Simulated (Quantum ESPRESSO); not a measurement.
Worked example: self-consistent single point of a (100) slab of Li3Bi (cut from a parent of space group no. 225; 8 atoms in the cell) in Quantum ESPRESSO.

Method of the run: PBE, PseudoDojo standard norm-conserving (PBE) pseudopotentials (plane waves; Quantum ESPRESSO).

The change in words: lattice scaled in the plane by 0.98. Reference geometry:
```
BiLi3
1.0
    4.73124     0.00000     0.00000
   -4.73124     4.73124     0.00000
    0.00000     0.00000    15.01830
Bi Li
2 6
Direct
  0.00000   0.00000   0.66707
  0.00000   0.50000   0.44431
  0.50000   0.00000   0.33293
  0.50000   0.50000   0.33293
  0.00000   0.00000   0.44431
  0.50000   0.50000   0.55569
  0.50000   0.00000   0.55569
  0.00000   0.50000   0.66707
```

Reference input (self-consistent single point, DFT, PBE, plane waves, PseudoDojo standard norm-conserving (PBE) pseudopotentials): ecutwfc = 75 Ry; occupations = smearing; smearing = gaussian; degauss = 0.019992 Ry; mixing_mode = local-TF; potentials = {Bi: Bi.upf, Li: Li.upf}; K_POINTS = automatic 8 8 1 0 0 0; conv_thr = 1e-09 Ry; mixing_beta = 0.4. This run's input differs from it in these lines:

```diff
@@ -27,4 +27,4 @@
 CELL_PARAMETERS {angstrom}
-   4.731244000     0.000000000     0.000000000
-  -4.731244000     4.731244000     0.000000000
+   4.636619000     0.000000000     0.000000000
+  -4.636619000     4.636619000     0.000000000
    0.000000000     0.000000000    15.018300000
```

Log, with long lists cut:

```
     Self-consistent Calculation

     iteration #  1     ecut=    75.00 Ry     beta= 0.40

---- Real-time Memory Report at c_bands before calling an iterative solver
           327 MiB given to the printing process from OS
           301 MiB allocation reported by mallinfo(arena+hblkhd)
------------------

     total energy              =    -413.88812103 Ry
     estimated scf accuracy    <       0.62143912 Ry

     iteration #  2     ecut=    75.00 Ry     beta= 0.40

---- Real-time Memory Report at c_bands before calling an iterative solver
           444 MiB given to the printing process from OS
   [... lines left out ...]

---- Real-time Memory Report at c_bands before calling an iterative solver
           520 MiB given to the printing process from OS
           437 MiB allocation reported by mallinfo(arena+hblkhd)
------------------

     total energy              =    -413.82178657 Ry
     estimated scf accuracy    <          1.4E-09 Ry

     iteration # 17     ecut=    75.00 Ry     beta= 0.40

---- Real-time Memory Report at c_bands before calling an iterative solver
           520 MiB given to the printing process from OS
           437 MiB allocation reported by mallinfo(arena+hblkhd)
------------------
     End of self-consistent calculation

     the Fermi energy is     0.9979 ev

!    total energy              =    -413.82178658 Ry
     estimated scf accuracy    <          3.9E-10 Ry
     smearing contrib. (-TS)   =      -0.00673485 Ry
     internal energy E=F+TS    =    -413.81505173 Ry

     convergence has been achieved in  17 iterations

     Forces acting on atoms (cartesian axes, Ry/au):

     atom    1 type  1   force =     0.00000000    0.00000000   -0.00095927
     atom    2 type  1   force =     0.00000000    0.00000000   -0.03329187
     atom    3 type  2   force =     0.00000000    0.00000000    0.00080953
     atom    4 type  2   force =     0.00000000    0.00000000    0.00080953
     atom    5 type  2   force =     0.00000000    0.00000000    0.01791066
   [... lines left out ...]

     Total force =     0.039926     Total SCF correction =     0.000091

          total   stress  (Ry/bohr**3)                   (kbar)     P=       -0.08
  -0.00001698   0.00000000   0.00000000           -2.50        0.00        0.00
   0.00000000  -0.00001698   0.00000000            0.00       -2.50        0.00
   0.00000000   0.00000000   0.00003239            0.00        0.00        4.76

   JOB DONE.
```

The run converged in 17 iterations. Against the reference run the free energy drops by 5.3 meV/atom and the largest force moves little (0.849 to 0.856 eV/Å).

The starting cell comes from a database of computed structures (which also holds hypothetical and non-ambient phases and stackings), without a prior relaxation at this level. The slab is cut from that crystal, and its faces are unrelaxed. For this run, on top of that: lattice scaled in the plane by 0.98. The two faces of this cut differ, and no dipole correction was used.

Cost on one core of a shared machine: roughly 5 min.
